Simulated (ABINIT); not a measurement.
Input and output of a self-consistent single point for SnS₂ (P1, 3 atoms in the cell) (ABINIT).

Method of the run: PBE, PAW (JTH v2.0 PBE PAW) (plane waves; ABINIT).

The change in words: atoms moved at random. Reference geometry:
```
CELL_PARAMETERS angstrom
      3.68607     0.00000     0.00000
     -1.84303     3.19223     0.00000
      0.00000     0.00000     6.24876
ATOMIC_POSITIONS crystal
  Sn 0.00000 0.00000 0.00000
  S  0.33333 0.66667 0.23465
  S  0.66667 0.33333 0.76535
```

Reference input (self-consistent single point, DFT, PBE, plane waves, PAW (JTH v2.0 PBE PAW)): pseudos = [Sn.GGA_PBE-JTH.xml, S.GGA_PBE-JTH.xml]; ecut = 571 eV; pawecutdg = 1143 eV; occopt = 3; tsmear = 0.05 eV; ngkpt = 7 7 4; nshiftk = 1; shiftk = 0 0 0; potentials = JTH v2.0 PBE PAW; nband = 18; kptopt = 1; nstep = 60. This run's input differs from it in these lines:

```diff
@@ -5,4 +5,4 @@
 rprim
-         6.9656595116   -0.0000001195    0.0000000000
-        -3.4828296523    6.0324381509    0.0000000000
+         6.9656589967    0.0000000000    0.0000000000
+        -3.4828294984    6.0324385371    0.0000000000
          0.0000000000    0.0000000000   11.8084487980
@@ -13,5 +13,5 @@
 xcart
-         0.0000000000    0.0000000000    0.0000000000
-         0.0000000690    4.0216253941    2.7708525104
-         3.4828297903    2.0108126373    9.0375962875
+         0.0018354511    0.0057609788   11.7359213055
+        -0.0218756521    4.0581118905    2.7138413196
+         3.5028696993    1.9685656678    9.1671349708
 ecut 571 eV
```

Output, abridged:

```
--- !BeginCycle
solver: {iscf: 17, nstep: 60, nline: 4, wfoptalg: 10, }
tolerances: {toldfe: 1.00E-09, }
...

     iter   Etot(hartree)      deltaE(h)  residm     nres2
 ETOT  1  -90.327212996344    -9.033E+01 1.478E-01 4.699E+00
 ETOT  2  -90.400295811512    -7.308E-02 7.784E-02 1.048E+00
 ETOT  3  -90.399665856444     6.300E-04 2.266E-02 7.766E-02
 ETOT  4  -90.399750529408    -8.467E-05 6.924E-03 5.774E-03
 ETOT  5  -90.399784892328    -3.436E-05 5.024E-03 3.834E-04
   [... 4 lines left out ...]
 ETOT 10  -90.399789393766    -6.064E-09 4.390E-04 8.981E-08
 ETOT 11  -90.399789394900    -1.134E-09 3.417E-04 1.473E-08
 ETOT 12  -90.399789395114    -2.133E-10 1.346E-04 2.110E-09
 ETOT 13  -90.399789395126    -1.268E-11 1.012E-04 1.391E-09
 At SCF step   13, etot is converged :
  for the second time, diff in etot=  1.268E-11 < toldfe=  1.000E-09

 Cartesian components of stress tensor (hartree/bohr^3)
  sigma(1 1)= -1.10969587E-04  sigma(3 2)=  2.30198796E-05
  sigma(2 2)= -1.04380803E-04  sigma(3 1)= -1.19553045E-05
  sigma(3 3)= -1.57847623E-04  sigma(2 1)=  1.30936689E-06

 ----iterations are completed or convergence reached----

 reduced coordinates (array xred) for    3 atoms
       0.000740999993      0.000955000000      0.993858000001
       0.333217000003      0.672715000002      0.229821999995
       0.666042000004      0.326329999998      0.776319999995
 cartesian forces (eV/Angstrom) at end:
    1      0.00855893741814    -0.06694169498334     1.02489266115163
    2      0.05688964694432    -0.08692404991928     0.18930621066801
   [... lines left out ...]
 Fermi (or HOMO) energy (hartree) =   0.15903   Average Vxc (hartree)=  -0.33745
 Fermi (or HOMO) energy (eV) =   4.32733   Average Vxc (eV)=  -9.18240
   [... lines left out ...]
'-kT*entropy'       : -4.87437239422254E-10
total_energy        : -9.03997872678414E+01
total_energy_eV     : -2.45990331220757E+03
...

-Cartesian components of stress tensor (GPa)         [Pressure=  3.6600E+00 GPa]
- sigma(1 1)= -3.26483742E+00  sigma(3 2)=  6.77268127E-01
- sigma(2 2)= -3.07098872E+00  sigma(3 1)= -3.51737141E-01
- sigma(3 3)= -4.64403661E+00  sigma(2 1)=  3.85228975E-02

 Calculation completed.
```

The run converged in 13 iterations. 

The starting cell comes from a database of computed structures (which also holds hypothetical and non-ambient phases and stackings), without a prior relaxation at this level. Its lattice was rescaled by a random factor within 2.5 % of one. For this run, on top of that: atoms moved at random. The pressure of 3.7 GPa is no measure of the cell volume alone: with the atoms at their reference positions, the same cell has 1.4 GPa, and the rest comes from moving the atoms. Forces in this geometry exceed 1 eV/Å.

These are the values that this program gave, and no reference: the one-centre exchange-correlation terms come from a truncated expansion.

Cost on one core of a shared machine: roughly 2 min.
